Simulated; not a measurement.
For P3N5 (C2/c, No. 15; structure not from a measured cell), PBEsol (plane waves, PAW) gives:

```
Item                    Value
---------------  ------------
cohesive energy  5.27 eV/atom
band gap              3.53 eV
```

**Question.** What does r²SCAN (PAW) give for the same quantities?

**Answer.** 
- cohesive energy: 4.69 eV/atom (decreases by 0.58 eV/atom)
- band gap: 4.14 eV (increases by 0.61 eV)

For comparison: band gap 5.87 ± 0.2 eV (measured, temperature not stated, not corrected to a static lattice, soft X-ray emission and absorption; as tabulated in Tolhurst et al. (2016), doi:10.1002/chem.201601149).

Changes are worked out from the printed values.

Unless a cell is named, each level is at its own relaxed cell (PBEsol 12.42, r²SCAN 12.32 Å³/atom).

Density-functional gaps are differences of (generalised) Kohn–Sham levels.

Caveats: the relaxation could not lower the start's symmetry, so the cell can be a saddle point above a distorted one (PBEsol, r²SCAN). The program's density-functional and Hartree–Fock values are scalar-relativistic unless marked +SOC, with PAW data made under PBE.

The program is an electronic-structure code.
